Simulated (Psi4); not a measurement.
Psi4 1.11, HF/def2-svp, scf_type pk: C[Si@@H](O)O[SiH2]N, 15 atoms. The geometry is a generated start, not checked to be a minimum at this level.

- task: energy
- method: scf
- basis: def2-svp
- memory: 7 GB
- e_convergence: 1e-08
- d_convergence: 1e-07
- guess: auto, which took SAD (default)
- diis_max_vecs: 10 (default)
- scf_initial_accelerator: adiis (default)
- basis functions: 137

```xyz
15

C      2.2638     0.8319    -0.5053
Si     1.0573    -0.4664     0.0324
O      1.4185    -1.0627     1.5373
O     -0.5031     0.0792     0.0194
Si    -2.0275    -0.5393     0.0131
N     -3.0278     0.8266    -0.0025
H      2.0363     1.1856    -1.5155
H      3.2859     0.4413    -0.5096
H      2.2379     1.6957     0.1659
H      1.1647    -1.6057    -0.9040
H      2.2451    -1.5645     1.6091
H     -2.3134    -1.3015     1.2432
H     -2.2774    -1.2975    -1.2282
H     -2.7445     1.4081    -0.7854
H     -2.8158     1.3692     0.8300
```

The reference run uses exact four-centre integrals (scf_type = pk). Single runs; times are not shown.

Settings tried, all else as in the reference:
- scf_type = dfdirj+cosx, cosx_radial_points_final = 25, cosx_spherical_points_final = 50
- scf_type = cd, cholesky_tolerance = 0.01
- scf_type = cd, cholesky_tolerance = 1e-05
- scf_type = dfdirj+snlink
- scf_type = mem_df
- scf_type = cd, cholesky_tolerance = 1e-06
- scf_type = cd, cholesky_tolerance = 0.001
- scf_type = dfdirj+link
- scf_type = dfdirj+cosx, cosx_radial_points_final = 75, cosx_spherical_points_final = 302
- scf_type = dfdirj+cosx
- scf_type = cd, cholesky_tolerance = 0.0001 (default)
- scf_type = dfdirj+cosx, cosx_radial_points_final = 50, cosx_spherical_points_final = 194

**Question.** Which of these stay within 0.10 meV/atom in energy of the reference run?

**Answer.** Within it: scf_type = cd, cholesky_tolerance = 1e-06; scf_type = dfdirj+cosx, cosx_radial_points_final = 75, cosx_spherical_points_final = 302; scf_type = dfdirj+cosx, cosx_radial_points_final = 50, cosx_spherical_points_final = 194. At the edge (between 0.75 and 1.33 times the tolerance): scf_type = cd, cholesky_tolerance = 1e-05. Outside: scf_type = dfdirj+cosx; scf_type = mem_df; scf_type = dfdirj+snlink; scf_type = dfdirj+link; scf_type = cd, cholesky_tolerance = 0.0001 (default); scf_type = cd, cholesky_tolerance = 0.001; scf_type = dfdirj+cosx, cosx_radial_points_final = 25, cosx_spherical_points_final = 50; scf_type = cd, cholesky_tolerance = 0.01.

```csv
setting,energy against the reference
"scf_type = cd, cholesky_tolerance = 1e-06",+0.013 meV/atom
"scf_type = dfdirj+cosx, cosx_radial_points_final = 75, cosx_spherical_points_final = 302",+0.015 meV/atom
"scf_type = dfdirj+cosx, cosx_radial_points_final = 50, cosx_spherical_points_final = 194",−0.052 meV/atom
"scf_type = cd, cholesky_tolerance = 1e-05",−0.11 meV/atom
scf_type = dfdirj+cosx,−0.23 meV/atom
scf_type = mem_df,+0.29 meV/atom
scf_type = dfdirj+snlink,−0.32 meV/atom
scf_type = dfdirj+link,−0.32 meV/atom
"scf_type = cd, cholesky_tolerance = 0.0001 (default)",−0.79 meV/atom
"scf_type = cd, cholesky_tolerance = 0.001",+3.8 meV/atom
"scf_type = dfdirj+cosx, cosx_radial_points_final = 25, cosx_spherical_points_final = 50",+31 meV/atom
"scf_type = cd, cholesky_tolerance = 0.01",+150 meV/atom
```

Total energies are compared; such shifts often cancel in part in energy differences. The DFDIRJ builders fit J, which adds its shift to that of exchange. With link, which builds exchange without a grid or fit, the fitted J leaves −0.32 meV/atom, so the two finest COSX grids come within the tolerance by cancellation of errors, not because their exchange is more exact. Psi4 runs the final COSX grid once, on the density of the start grid. Also tried and not ranked: scf_type = direct (same energy as a listed run). The tolerance is a choice made for this comparison.
